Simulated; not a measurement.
Input of the mobility step, PBEsol with spin-orbit coupling, finite-displacement electron-phonon coupling, linearised Boltzmann equation, Si (Fd-3m). Condition of this run: spin-orbit coupling switched on.

Input:
```
crystal:
  lattice:
    - [0.0, 2.716850943, 2.716850943]
    - [2.716850943, 0.0, 2.716850943]
    - [2.716850943, 2.716850943, 0.0]
  atoms:
    - { symbol: Si, position: [0.0, 0.0, 0.0] }
    - { symbol: Si, position: [0.25, 0.25, 0.25] }
kpoints:
  mp_grid: { grid: [8, 8, 8] }
hamiltonian:
  xc: pbesol
  pseudopotentials: { kind: paw_fr }
scf:
  occupations: { method: fixed }
magnetization:
  noncollinear: true
  spin_orbit: true
phonons:
  supercell: [4, 4, 4]
  carrier_mobility: { temperatures: [150, 200, 250, 300, 350, 400, 500, 600] }
```

An excerpt of its output:

```
--- Carrier mobility (electrons): potentials and phonons of a 4×4×4 supercell ---
  scattering by the run's harmonic phonons alone; scattering by impurities, by other carriers and their screening is left out
  band edge at 6.6287 eV
  valley at (0.0000 0.4239 0.4239), 6 points alike, 0.00 meV above the edge
  a displaced site's charge and quadrupole, each over the dielectric constant: up to 0.000 e and 0.535 e·Å; the charges' sum missed by 0.097 e
  the run chose the mesh 92×92×92 (1.4 steps from a valley's bottom to the thermal energy of 150 K, as the couplings on a denser one leave too little of the memory); type phonons.carrier_mobility.mesh for another
  mobility, cm²/(V·s), of a tensor a third of its trace; what the velocities' spread within the cells of the mesh adds; mean energy transported, in kT; Lorenz number, in (k/e)²:
           mesh  steps/k_T     T (K)         cm⁻³     solution         MRTA        SERTA  in cells    energy    Lorenz
       92×92×92       1.36    150.00          few     6.9696e3     6.9412e3     6.6955e3    9.21 %     1.801     1.361
       92×92×92       1.57    200.00          few     3.7149e3     3.7035e3     3.5861e3    7.02 %     1.728     1.239
       92×92×92       1.75    250.00          few     2.2345e3     2.2293e3     2.1666e3    5.78 %     1.677     1.222
       92×92×92       1.92    300.00          few     1.4693e3     1.4666e3     1.4296e3    4.96 %     1.644     1.244
       92×92×92       2.07    350.00          few     1.0312e3     1.0296e3     1.0061e3    4.38 %     1.623     1.279
       92×92×92       2.22    400.00          few     7.5953e2     7.5859e2     7.4269e2    3.96 %     1.609     1.319
       92×92×92       2.48    500.00          few     4.5674e2     4.5631e2     4.4812e2    3.35 %     1.597     1.403
       92×92×92       2.72    600.00          few     3.0227e2     3.0204e2     2.9732e2    2.94 %     1.599     1.486
       46×46×46       0.68    150.00          few     7.3995e3     7.3720e3     7.3298e3   33.75 %     1.748     1.341
       46×46×46       0.78    200.00          few     3.8479e3     3.8367e3     3.8049e3   26.99 %     1.695     1.234
       46×46×46       0.88    250.00          few     2.2859e3     2.2807e3     2.2604e3   22.69 %     1.656     1.223
       46×46×46       0.96    300.00          few     1.4933e3     1.4906e3     1.4773e3   19.70 %     1.630     1.247
       46×46×46       1.04    350.00          few     1.0442e3     1.0427e3     1.0337e3   17.52 %     1.613     1.282
       46×46×46       1.11    400.00          few     7.6753e2     7.6658e2     7.6015e2   15.86 %     1.602     1.322
       46×46×46       1.24    500.00          few     4.6054e2     4.6010e2     4.5654e2   13.47 %     1.593     1.404
       46×46×46       1.36    600.00          few     3.0446e2     3.0423e2     3.0208e2   11.85 %     1.596     1.486
  SERTA leaves out what is scattered into a state
  not converged in the mesh: from the mesh of half the divisions the mobility moves by up to 6.17 %; 9.2 % of it stand in the velocities' spread within the cells; MRTA moves by up to 6.21 %
  the changes of the potential over all sites missed a rigid shift's by 0.01 % (the site terms' by 0.29 %)
  the long waves of the potentials, up to 0.501 1/Å, are read off 3 elongated supercells
  the phonons are corrected at the wavevectors of the elongated supercells: the repeat alone misses a frequency there by up to 8.88 %, and what leaves one of them out by up to 5.82 %
```

Scattering by harmonic phonons alone: no impurities, screening or carrier-carrier scattering, bands fixed at 0 K. From a coarser fine mesh the mobilities of the full solution and MRTA move by up to 6 %, and SERTA's by more at every temperature, so its gap to the full solution isn't converged at any of them. The mesh was bound by memory.
